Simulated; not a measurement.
Antifluorite K₂S was calculated with PBEsol (PAW).

Numerical settings: plane-wave cutoff 520 eV, 8×8×8 k mesh, perturbation theory, force constants from a 4×4×4 q mesh, scalar-relativistic PAW data made under PBE.

### Question
Estimate the electronic dielectric constant ε∞ and static dielectric constant that the calculation returns.

### Answer

- electronic dielectric constant ε∞: 3.16
- static dielectric constant: 6.15
